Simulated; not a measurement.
## Cs, response to strain

The parent structure is Cs in the bcc (W type) structure (space group Im-3m, No. 229; a = 6.007 Å; relaxed with 0.1 eV smearing).

Strains are applied to the cell and any free atomic positions relax.

Computed with PBEsol, PAW, 420 eV (spin-orbit coupling left out).

Notes on the quantities. energy relative to the base: free energy F.

| isotropic strain (%) | energy relative to the base (meV/atom) |
|---|---|
| -3 | 6.1 |
| -2.5 | 4.2 |
| -2 | 2.7 |
| -1.5 | 1.5 |
| -0.5 | 0.2 |
| 0 | 0.0 |
| 0.5 | ? |
| 1.5 | 1.3 |
| 2 | 2.3 |

Problem. Fit ΔE = Aε² + Bε³ (ε in %) to the rows shown and predict the withheld row.

Solution. Least squares on the printed values gives A = 0.619 and B = -0.021 meV/atom (largest residual 0.1 meV/atom); this predicts 0.2 meV/atom, and the run gives 0.1 meV/atom, in agreement.

Stability against distortions was not tested. All final runs are without spin polarisation.
